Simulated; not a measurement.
Be, alloy series

Consider Be in the hcp (Mg type) structure (space group P6_3/mmc, No. 194; a = 2.2645 Å, c = 3.5609 Å).

The other end (x = 1) is Li in the hcp (Mg type) structure (space group P6_3/mmc, No. 194; a model cell): 20.23 Å³/atom, gap zero; this end may not be an ambient phase.

Li replaces a fraction x of Be; each row is one arrangement (x, atoms in the cell, starting space group or random), fully relaxed.

Method: PBE/PAW, scalar-relativistic without spin-orbit coupling, earlier PAW set.

| Li fraction x | volume per atom (Å³/atom) |
|---|---|
| 0 | 7.907 |
| 0.25 (P2_1/m, 8 atoms) | ? |
| 0.375 (P3m1, 8 atoms) | 10.084 |
| 0.375 (Amm2, 8 atoms) | 10.163 |
| 0.667 (Cmcm, 6 atoms) | 13.482 |
| 1 | 20.227 |

### Question
Fit V(x) = (1 − x) V(0) + x V(1) − b x(1 − x) with the ends held (b = 0 is Vegard's rule) to the rows shown and predict the withheld row.

### Answer
Least squares on the printed values gives b = 10.76 Å³/atom, against 10.987 Å³/atom from the straight line alone (largest residual 0.252 Å³/atom); this predicts 8.969 Å³/atom, and the run gives 9.198 Å³/atom, 0.229 higher.

These are small ordered cells, not random alloys; other orderings at the same x differ. Stability against distortions was not tested. This is not the structure that Li has at room temperature and ambient pressure.
